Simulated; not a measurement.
For ZnS (P3m1, No. 156, 20 atoms in the cell; start mp-557308; a measured phase of this formula has another space group), PBE-D3(BJ) (plane waves, PAW) gives:

```
Item                       Result
-------------------  ------------
lattice constant a        3.800 Å
lattice parameter c      31.063 Å
cohesive energy      3.21 eV/atom
```

Question: What does r²SCAN+rVV10 (plane waves, PAW) give for the same quantities?

Answer: 
- lattice constant a: 3.795 Å (falls by 0.1 %)
- lattice parameter c: 31.018 Å (shrinks by 0.1 %)
- cohesive energy: 3.35 eV/atom (rises by 0.14 eV/atom)

Changes are worked out from the printed values.

Unless a cell is named, each level is at its own relaxed cell (PBE-D3(BJ) 19.42, r²SCAN+rVV10 19.34 Å³/atom).

Caveats: the relaxation could not lower the start's symmetry, so the cell can be a saddle point above a distorted one (PBE-D3(BJ), r²SCAN+rVV10). The program's density-functional and Hartree–Fock values are scalar-relativistic unless marked +SOC, with PAW data made under PBE.

A start named mp-… is a Materials Project structure, which need not be a measured phase.

The program is an electronic-structure code.
